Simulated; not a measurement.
Re: response to strain

Base system: Re in the hcp (Mg type) structure (space group P6_3/mmc, No. 194; a = 2.776 Å, c = 4.481 Å; relaxed with 0.1 eV smearing). Axes: x lies along a and z along c of the hexagonal cell.

Strains are applied to the cell and any free atomic positions relax.

Method: plane-wave PAW DFT at the PBE level (unnamed code 420 eV), spin-orbit coupling left out.

Candidates:
(a) uniaxial strain ε_zz = +3.00 %
(b) uniaxial strain ε_zz = −2.50 %
(c) uniaxial strain ε_zz = −1.50 %
(d) uniaxial strain ε_zz = −1.00 %

Notes on the quantities. energy relative to the base: free energy F.

Task: Order them by energy relative to the base, lowest first.

Result: (d) uniaxial strain ε_zz = −1.00 % (+3.1 meV/atom), (c) uniaxial strain ε_zz = −1.50 % (+7.1 meV/atom), (b) uniaxial strain ε_zz = −2.50 % (+20 meV/atom), (a) uniaxial strain ε_zz = +3.00 % (+26 meV/atom)

Whether these cells are dynamically stable was not tested. The final runs are not spin-polarised.
